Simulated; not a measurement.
Step 2 of the relaxation of O interstitial started as a split pair with O in corundum, charge −1: positions (Å) and forces (eV/Å). Level of theory: PBE, PAW (plane waves to 420 eV). 2×2×2 Γ-centred k-points, spin-polarised from a moment of 1 μB. The relaxation began from the geometry relaxed at the charge before, with small random moves. Other starts of this defect can end lower.

```
121
Lattice="9.6175 0.0000 0.0000 -4.8088 8.3290 0.0000 0.0000 0.0000 13.1251" Properties=species:S:1:pos:R:3:forces:R:3 pbc="T T T"
Al     0.0439     0.0071     1.8697   -0.2811    1.0988    1.1132
Al    -0.0488    -0.0414     4.6673   -0.6368    1.0317   -0.9400
Al     0.0008    -0.0142     8.5128   -0.0754    0.0707   -0.1736
Al     0.0056    -0.0052    11.1893    0.0542    0.0256    0.1313
Al    -0.0016     2.7466     0.2358    0.0098    0.0153    1.1424
Al     0.0876     2.8593     4.1543   -0.8615   -1.4571   -1.4489
Al    -0.0033     2.7639     6.8412   -0.3502    0.1290   -0.7160
Al     0.0041     2.7769    10.6859    0.0430   -0.0584    0.2003
Al     2.3914     1.3790     2.4159   -0.5133    0.2404    0.3576
Al     2.3984     1.3832     6.3039   -0.1688    0.0209   -0.3088
Al     2.4007     1.3790     8.9964    0.0868    0.0053   -0.1370
Al     2.4311     1.3854    12.8380   -0.3473   -0.0470    0.5358
O     -1.6624     2.8822     9.8458   -0.0471    0.0158    0.0094
O     -0.7288     1.4941    12.0354   -0.0941   -0.0295   -0.2197
O     -1.4821     2.8278     5.5448    0.1367    0.3998    0.5368
O      1.4801    -0.0241     3.2874    0.1854   -0.1181   -0.0394
O      0.7406     1.2704     9.8413   -0.0488    0.0029    0.0197
O      0.7285     1.5279     5.4310    0.3216   -0.3139    0.6604
O     -0.7269     4.0455    12.0273   -0.0299    0.0269   -0.1672
O      1.6602     0.1111     7.6454   -0.0291   -0.0474    0.1747
O      1.0182     1.3446     0.9835    0.6853    0.0527   -1.3082
O      1.4803     2.7782    12.0156    0.0223    0.1394   -0.2821
O      0.7537     4.0621     5.4847    0.2670    0.1398    0.1169
O      3.1455     0.1004     1.0812    0.2278   -0.1252   -0.1265
O      1.6614     2.6571     7.6547    0.1765    0.0083    0.2457
O      3.3369    -0.0116     9.8405    0.0341    0.0657   -0.0526
O      1.7638     2.9474     3.2856    0.5358    0.2619    0.3010
O      3.8704     1.3773     7.6575   -0.0148    0.0536    0.0939
O      3.1540     2.6729     1.0782    0.1466    0.0276   -0.1021
Al    -2.3896     4.1661     1.9296   -0.1997   -0.4052    0.5424
Al    -2.4091     4.1582     4.6560    0.3416   -0.2622   -0.6597
Al    -2.4029     4.1566     8.5053   -0.0068   -0.0677   -0.1037
Al    -2.4032     4.1596    11.1893    0.0749   -0.0418    0.1114
Al    -2.3894     6.9304     0.2362   -0.0221    0.1082    0.1998
Al    -2.4179     6.9339     4.1262   -0.0590    0.0235   -0.2324
Al    -2.4033     6.9309     6.8158    0.0268    0.0965   -0.3583
Al    -2.3981     6.9341    10.6868   -0.0859    0.0286    0.1820
Al     0.0042     5.5491     2.4336   -0.0491   -0.1301    0.3491
Al    -0.0052     5.5439     6.3229   -0.0530    0.0429   -0.2978
Al    -0.0024     5.5459     9.0029    0.0111    0.0217   -0.0497
Al     0.0123     5.5411    12.8869   -0.0302   -0.0678    0.2232
O     -3.1384     5.4333     3.2784    0.0379   -0.0313    0.1038
O     -4.0683     7.0495     9.8477   -0.0286   -0.0664   -0.0739
O     -3.1386     5.6572    12.0258    0.0535   -0.0340   -0.1330
O     -3.8794     6.9292     5.4712   -0.0982   -0.1889    0.3908
O     -0.9207     4.1889     3.3185   -0.3192    0.4576   -0.0913
O     -1.6684     5.4320     9.8485    0.0150    0.0205   -0.0100
O     -1.6776     5.6703     5.4821    0.0221    0.0476    0.2355
O     -3.1246     8.2057    12.0078    0.0487   -0.1621   -0.2839
O     -0.7317     4.2805     7.6786    0.0468    0.0193    0.1296
O     -1.4724     5.5413     1.0897    0.1003    0.1649   -0.2264
O     -0.9286     6.9294    12.0363    0.0947    0.0286   -0.1959
O     -1.6763     8.2115     5.4710    0.0371    0.0088    0.1957
O      0.7358     4.2850     1.1114    0.0051   -0.2909   -0.4036
O     -0.7362     6.8202     7.6644   -0.0219    0.0496    0.1354
O      0.9361     4.1615     9.8458    0.0014    0.0219   -0.0493
O     -0.7749     7.0314     3.2700   -0.0149   -0.0287    0.0680
O      1.4660     5.5397     7.6700    0.1055    0.0146    0.1211
O      0.7328     6.8217     1.0907   -0.0313   -0.1143   -0.1791
Al     4.7756    -0.0333     1.9427   -0.0807    0.0164    0.2574
Al     4.7950    -0.0121     4.6133    0.0199   -0.0635   -0.2115
Al     4.8051    -0.0045     8.5059    0.0164    0.0361   -0.0443
Al     4.8197    -0.0125    11.1878    0.0010    0.0086    0.0703
Al     4.8081     2.7786     0.2443    0.0565   -0.0028    0.3360
Al     4.8030     2.7686     4.1362    0.1816   -0.0468   -0.4072
Al     4.8112     2.7661     6.8144    0.0548   -0.1453   -0.2208
Al     4.8104     2.7701    10.6864    0.0626   -0.0309    0.1058
Al     7.0854     1.3540     2.4405    1.6907    0.0035    1.1557
Al     7.2185     1.3723     6.3005    0.1937    0.1223   -0.6811
Al     7.2127     1.3827     9.0010   -0.0508   -0.0578   -0.1992
Al     7.2099     1.4062    12.8900    0.0812   -0.1547    0.2413
O      4.0500     1.2743     3.2860   -0.0705    0.0090   -0.0513
O      3.1420     2.8863     9.8413   -0.0058   -0.0534   -0.0609
O      4.0872     1.4945    12.0169   -0.0523   -0.0012   -0.1063
O      3.3412     2.7755     5.4842    0.1089   -0.0013    0.1541
O      6.1742    -0.0542     3.2729   -0.3657   -0.4845   -0.0954
O      5.5433     1.2671     9.8470    0.0002    0.0150    0.0181
O      5.5429     1.4919     5.4536   -0.0339    0.0449    0.3845
O      4.0791     4.0471    12.0271   -0.1140    0.0119   -0.1993
O      6.4626     0.1118     7.6767   -0.0798   -0.0255    0.2593
O      5.7066     1.3561     1.0914   -0.0659    0.2105   -0.2776
O      6.2740     2.7691    12.0175   -0.0689    0.0368   -0.1256
O      5.5460     4.0406     5.4770   -0.1895    0.1239    0.3057
O      7.9362     0.1201     1.1223   -0.0943   -0.1494   -0.4724
O      6.4722     2.6528     7.6682   -0.0598    0.0479    0.1543
O      8.1481    -0.0072     9.8515    0.0034    0.0192   -0.0156
O      6.4432     2.8900     3.2549   -0.3077    0.5771    0.1606
O      8.6897     1.3820     7.6659    0.0010   -0.1948    0.2875
O      7.8763     2.6858     1.0396    0.0685    0.0884   -0.6524
Al     2.4237     4.1686     1.9513   -0.1049   -0.1169    0.1286
Al     2.4541     4.1796     4.6229   -0.2905   -0.1760   -0.2875
Al     2.4043     4.1531     8.5090   -0.0298    0.0090   -0.0947
Al     2.4046     4.1634    11.1833    0.0109    0.0304    0.2151
Al     2.4064     6.9525     0.2656    0.0377   -0.0147    0.1747
Al     2.3992     6.9287     4.1596    0.1234    0.8166   -0.5527
Al     2.3885     6.9277     6.8490    0.1140    0.1797   -0.3163
Al     2.4079     6.9348    10.6966   -0.0012    0.0636    0.2403
Al     4.8232     5.5583     2.4396    0.0027    0.0692    0.1183
Al     4.8082     5.5363     6.3350   -0.0277    0.1819   -0.3446
Al     4.8116     5.5445     9.0047   -0.0287    0.0711   -0.0348
Al     4.8150     5.5432    12.8746   -0.0207    0.0903    0.3473
O      1.6780     5.4526     3.2835    0.0068    0.0316    0.0597
O      0.7380     7.0466     9.8551   -0.0254   -0.0576   -0.0387
O      1.6752     5.6641    12.0428    0.0730   -0.0463   -0.2192
O      0.9128     6.9277     5.4776   -0.1477   -0.1511    0.1995
O      3.9104     4.1851     3.2992    0.0618    0.0697   -0.0643
O      3.1399     5.4362     9.8535    0.0643   -0.0627   -0.0475
O      3.1441     5.6605     5.4740    0.1482   -0.2345    0.2746
O      1.6724     8.2104    12.0378    0.0219    0.0925   -0.0891
O      4.0719     4.2665     7.6628   -0.0121    0.0172    0.1134
O      3.3431     5.5622     1.0991    0.0098   -0.0343   -0.1852
O      3.8849     6.9457    12.0437   -0.0225   -0.0559   -0.1495
O      3.1089     8.1298     5.5958    0.0152   -0.8488    0.9052
O      5.5389     4.2841     1.0864    0.0092   -0.0105   -0.1722
O      4.0757     6.8062     7.6809    0.0553   -0.1120    0.2291
O      5.7465     4.1586     9.8444   -0.0672    0.0195   -0.0320
O      4.0874     7.0548     3.2601   -0.1219   -0.4200    0.2282
O      6.2834     5.5471     7.6611   -0.0163   -0.0831    0.1417
O      5.5751     6.8213     1.0760   -0.2119   -0.0922   -0.1372
O     -1.3381     1.0702     3.8025   -4.7488   -2.7272    4.5211
O     -0.2580     1.6747     2.7735    4.7849    2.6430   -4.4579
```

The cell's energy here lies 1.86 eV above the relaxed end, reached after 9 steps.
